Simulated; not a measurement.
Cl on the 1x1 (100) surface of rock-salt TiC (cut with top plane C + Ti), one in a 2x2 cell, energies for each (37.6 Å²). Energies are against ½ Cl2(g), without zero-point or thermal terms; each row is named by its start.

These are PBE (plane waves to 420 eV, PAW) values and carry that method's errors.

Set-up: 33 atoms, 6.6 Å thick at the start under the adsorbate (thin: gaps and levels are the slab's own); mesh 5x5x1; 0.1 eV smearing; dipole correction on; 16 atoms held, the rest relaxed; each run with such symmetry as its start has; no spin, no spin-orbit, no U, no dispersion correction.

A negative adsorption energy means that the adsorbate is more stable on the surface than in its reference. Heights count from the host atoms within 0.3 Å of the top one.

```csv
starting site,E_ads (eV),height (Å),nearest host atom (Å),bonded to,Δ work function (eV),lateral drift (Å)
top C,-0.64,1.97,C 1.85,C + 4 Ti,-0.13,0.0
top Ti,-0.90,2.48,Ti 2.30,Ti,1.93,0.0
hollow C-C-Ti-Ti,[?],2.18,Ti 2.62,2 Ti,1.35,0.0
bridge C-Ti (span 2.2 Å),-0.90,2.48,Ti 2.30,Ti,1.93,1.1
```

**Question.** Some entries are withheld; supply them.

**Answer.** 
- hollow C-C-Ti-Ti, E_ads (eV): -0.79
